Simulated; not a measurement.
Take YN in the rock salt structure (space group Fm-3m, No. 225) as the base.

```xyz
2
Lattice="0.0000 2.4281 2.4281 2.4281 0.0000 2.4281 2.4281 2.4281 0.0000" Properties=species:S:1:pos:R:3 pbc="T T T"
Y      2.4281     2.4281     2.4281
N      0.0000     0.0000     0.0000
```

Cartesian axes are those of the cell as printed.

Method: PBEsol, no SOC.

For the base:

The valence-band top at Γ is 0.00, 0.00, 0.00 eV and the valley order is X along ⟨100⟩ 0.08 eV. The pressure is 0.00 GPa.

Perturbation: a pure shear with ε_xy = ε_yx = -0.0058, atoms relaxed at fixed cell.

### Question
Estimate the effect on the valence-band top at Γ, valley order, energy relative to the base and pressure.

### Answer
The valence-band top at Γ (three highest levels, from the VBM) becomes 0.00, -0.03, -0.05 eV (base: 0.00, 0.00, 0.00 eV); the valley order (the lowest conduction-band minima on the path, energy above the VBM, named in the base's zone) changes from X along ⟨100⟩ 0.08 eV to X along [001] 0.05 eV; X along [010] 0.05 eV; the energy increases by 0.8 meV/atom; the pressure (mean of the normal stresses, compression positive) is nearly the same (0.00 GPa against 0.01 GPa).

The levels and masses belong to the bands next to the band gap. The cells carry an imposed strain or load. Stability against distortions was not tested. The base started in Pnma and relaxed to Fm-3m at this level.
